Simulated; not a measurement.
System: YN (model structure, started from the HgO type, Fm-3m, No. 225, 6 atoms in the cell). Method: PBEsol (plane waves, PAW).

Run with plane-wave cutoff 520 eV, 12×12×4 k mesh (along the axes of the cell as run), Fermi–Dirac smearing 0.01 eV, scalar-relativistic PAW data made under PBE.

Cell (relaxed at this level):

Space group Fm-3m (No. 225); a = b = c = 4.8563 Å, α = β = γ = 90.00°

| atom | site | symmetry | x | y | z |
|---|---|---|---|---|---|
| Y | 4b | m-3m | 0.5000 | 0.5000 | 0.5000 |
| N | 4a | m-3m | 0.0000 | 0.0000 | 0.0000 |
(The calculation used a cell of 6 atoms; values per cell refer to that cell.)

Q: What does this level give for the band gap, smallest direct gap on the k points sampled and Γ–Γ gap?

A: 
- band gap = 0.07 eV
- smallest direct gap on the k points sampled = 0.45 eV
- Γ–Γ gap = 3.13 eV

Spin–orbit coupling is not included; it can close the smallest gap of 0.07 eV.

The computed numbers hold no vibrational or temperature effects.

The result took roughly 19 core-seconds.

A model structure was made by putting elements into a prototype or built by hand; here it ended with the formula and space group of a phase in our tables.
